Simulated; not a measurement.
CH3 on monolayer 1H MoS2, one in a 3x3 cell, energies for each (79.0 Å²). Energies are against CH4(g) − ½ H2(g), without zero-point or thermal terms; each row is named by its start.

Host crystal: monolayer 1H MoS2, with a band gap (PBE, scalar-relativistic without spin-orbit coupling).

These are PBE (plane waves to 420 eV, PAW) values and carry that method's errors.

Slab: 31 atoms; k 2x2x1, smearing 0.01 eV, dipole-corrected; 1 atoms held, the rest relaxed; each run with such symmetry as its start has; spin-polarised, no spin-orbit, no U, no dispersion correction.

A negative adsorption energy means that the adsorbate is more stable on the surface than in its reference. Starts that drift may end in the same place. The cell has an odd number of electrons: in the two S-bonded rows the odd electron ended unpolarised, in a band filled at some points of the coarse k-mesh and empty at others, so their zero moment holds for this cell and mesh and does not mean a closed shell. Heights count from the host atoms within 0.3 Å of the top one.

```json
[
 {"starting site": "top S", "E_ads (eV)": "2.22", "height (Å)": "1.70", "nearest host atom (Å)": "S 1.80", "bonded to": "S", "change of the vacuum step (eV)": "-0.89", "lateral drift (Å)": "0.0", "moment (μB)": "0.0"},
 {"starting site": "over Mo at depth 1.6 Å (the adsorbate is not bonded to the surface)", "E_ads (eV)": "2.47", "height (Å)": "3.40", "nearest host atom (Å)": "S 3.85", "bonded to": "none within bonding distance", "change of the vacuum step (eV)": "-0.07", "lateral drift (Å)": "0.0", "moment (μB)": "1.0"},
 {"starting site": "hollow S-S-S (the adsorbate is not bonded to the surface)", "E_ads (eV)": "2.47", "height (Å)": "3.23", "nearest host atom (Å)": "S 3.72", "bonded to": "none within bonding distance", "change of the vacuum step (eV)": "-0.09", "lateral drift (Å)": "0.0", "moment (μB)": "1.0"},
 {"starting site": "bridge S-S (span 3.2 Å)", "E_ads (eV)": "2.22", "height (Å)": "1.70", "nearest host atom (Å)": "S 1.80", "bonded to": "S", "change of the vacuum step (eV)": "-0.89", "lateral drift (Å)": "1.6", "moment (μB)": "0.0"}
]
```
